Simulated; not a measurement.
## Effect of O → Te on PbTiO3

Base system: PbTiO₃ in the cubic perovskite structure (space group Pm-3m, No. 221; a = 3.9195 Å).

The change: full substitution O → Te, then cell and atoms are relaxed.

Method: PBEsol, PAW, 420 eV (without spin-orbit coupling), earlier PAW set. Settings: 9×9×9 k-points, 0.05 eV Fermi–Dirac smearing.

* **Volume per atom**: 29.95 Å³ (base 12.04 Å³)
* **Density**: 7.07 g/cm³ (base 8.36 g/cm³)
* **Space group**: Pm-3m (No. 221) (base Pm-3m (No. 221))
* **Band gap**: zero (base 1.58 eV)

Final structure:

```
TiPbTe3
1.0
    5.31029     0.00000     0.00000
    0.00000     5.31029     0.00000
    0.00000     0.00000     5.31029
Pb Ti Te
1 1 3
Direct
  0.00000   0.00000   0.00000
  0.50000   0.50000   0.50000
  0.00000   0.50000   0.50000
  0.50000   0.50000   0.00000
  0.50000   0.00000   0.50000
```

With Pb present, leaving out spin-orbit coupling can change the band edges. Whether these cells are dynamically stable was not tested. As relaxed here, TiPbTe3 is a hypothetical phase, not in the database extracts checked. The final runs are not spin-polarised. Many cubic perovskites are stable only at high temperature; tilts and polar distortions were not tested. TiPbTe3 has a high density of states at the Fermi level and may be magnetic at this level. This is not the structure that PbTiO3 has at room temperature and ambient pressure.
